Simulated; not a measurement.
# Mg2Ge: response to strain

Take Mg₂Ge in the anti-fluorite structure (space group Fm-3m, No. 225; a = 6.2865 Å) as the base. Axes: x, y, z lie along the cube axes.

Strains are applied to the cell and any free atomic positions relax.

Level of theory: LDA (PAW, scalar-relativistic without spin-orbit coupling).

Notes on the quantities. energy relative to the base: free energy F.

| variant | energy relative to the base | band gap | volume per atom |
|---|---|---|---|
| base | 0 meV/atom | 0.10 eV | 20.70 Å³ |
| uniaxial strain ε_zz = −2.50 % | ? | zero | 20.19 Å³ |
| uniaxial strain ε_zz = −2.00 % | +3.2 meV/atom | zero | 20.29 Å³ |
| uniaxial strain ε_zz = −1.50 % | ? | zero | 20.39 Å³ |
| uniaxial strain ε_zz = −0.50 % | +0.2 meV/atom | 0.07 eV | 20.60 Å³ |
| uniaxial strain ε_zz = +0.50 % | +0.2 meV/atom | 0.09 eV | 20.81 Å³ |
| uniaxial strain ε_zz = +1.00 % | +0.8 meV/atom | 0.08 eV | 20.91 Å³ |
| uniaxial strain ε_zz = +1.50 % | +1.7 meV/atom | 0.07 eV | 21.01 Å³ |
| uniaxial strain ε_zz = +2.00 % | ? | 0.06 eV | 21.12 Å³ |
| uniaxial strain ε_zz = +3.00 % | ? | zero | 21.32 Å³ |

### Question
Some entries are withheld; estimate them.

### Answer

- uniaxial strain ε_zz = −2.50 %, energy relative to the base: +5.0 meV/atom
- uniaxial strain ε_zz = −1.50 %, energy relative to the base: +1.8 meV/atom
- uniaxial strain ε_zz = +2.00 %, energy relative to the base: +3.0 meV/atom
- uniaxial strain ε_zz = +3.00 %, energy relative to the base: +6.6 meV/atom

No phonon test of stability was made. All final runs are without spin polarisation. Gaps under 0.05 eV, about the width of the smearing, are given as zero. A zero or small gap of Mg2Ge can be the functional's error rather than a property of the material.
